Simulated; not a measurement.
Take Fe in the bcc (W type) structure (space group Im-3m, No. 229; ferromagnetic) as the base.

```xyz
1
Lattice="-1.4158 1.4158 1.4158 1.4158 -1.4158 1.4158 1.4158 1.4158 -1.4158" Properties=species:S:1:pos:R:3 pbc="T T T"
Fe     0.0000     0.0000     0.0000
```

Cartesian axes are those of the cell as printed.

Level of theory: PBE, no SOC, earlier PAW set.

Free-standing slabs (1 atom(s) a layer) normal to [110] with 15 Å of vacuum; in-plane cell held at bulk.

One change was made to it. Results:

The largest site moment grows by 0.59 μB (2.22 μB → 2.81 μB); the magnetic state is still ferromagnetic; the band gap is still zero.

### Question
Name the change that was made.
A) 7 layers
B) 4 layers
C) 2 layers
D) 1 layer

### Answer
D, 1 layer. For comparison, the largest site moment in the other runs: 2 layers gives 2.59 μB; 7 layers gives 2.56 μB; 4 layers gives 2.56 μB.

Other magnetic orders, which the real material may have, were not ruled out. Stability against distortions was not tested.
